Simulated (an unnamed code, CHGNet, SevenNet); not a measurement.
WCl6 (R-3, No. 148): properties by level of theory

| level (code) | lattice parameter a (Å) | c axis length (Å) |
|---|---|---|
| CHGNet-r²SCAN (CHGNet) | 6.302 | 17.518 |
| SevenNet-0 (SevenNet) | ___ | 17.575 |
| SevenNet-l3i5 (SevenNet) | 6.727 | 17.612 |
| LDA (unnamed code) | 5.865 | 15.985 |
| r²SCAN (unnamed code) | 6.253 | 17.120 |
| r²SCAN-D4 (unnamed code) | ___ | 16.800 |

Problem. Some entries are withheld; supply them.

Solution. 
- SevenNet-0 (SevenNet), lattice parameter a (Å): 6.735
- r²SCAN-D4 (unnamed code), lattice parameter a (Å): 6.126

The unnamed code's density-functional and Hartree–Fock values are scalar-relativistic unless marked +SOC, with PAW data made under PBE.

The computed numbers hold no vibrational or temperature effects.
